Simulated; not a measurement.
# By hand: surface energy of the Sc2ZnN(0001) slab, the mean of its two faces

Subject: the surface energy of the Sc2ZnN(0001) slab, the mean of its two faces. Reaction: 4 Sc2ZnN (P6₃/mmc) → cell A.

A: a slab of Sc2ZnN (P6₃/mmc) cut along (0001), 16 atoms, hexagonal cell of 3.21 Å (8.9 Å²), symmetry P3m1, 26.2 Å thick under 16 Å of vacuum, in-plane vectors held at the crystal's; planes from bottom to top: (Zn | Sc | N | Sc) × 4, its two faces unlike (dipole correction applied); all atoms within 0.5 Å of the crystal's sites, so no reconstruction; the host is a structure built by hand that this text hasn't matched to a measured one; spin state with PBE: run without spin.

The program with PAW potentials; structures come from PBE relaxations, nuclei static, no net charge. The program runs with its default PAW set. A dispersion term (D3(BJ), or D4 for r2SCAN) was computed beside these levels and is taken off wherever the name lacks it.

Total energies of the cells in eV, at zero smearing width. They compare only within one column; the weights balance every element.

```csv
cell,atoms,weight,PBE
A: Sc2ZnN(0001) slab,16,+1,-31913.47103
Sc2ZnN (P6₃/mmc),8,−2,-15957.46054
```

PBE: (-31913.47103) − 2 × (-15957.46054) = 1.4500 eV; dividing by 2 × 8.938 Å² and converting at 16.022 J/m² per eV/Å² gives 1.30 J/m².
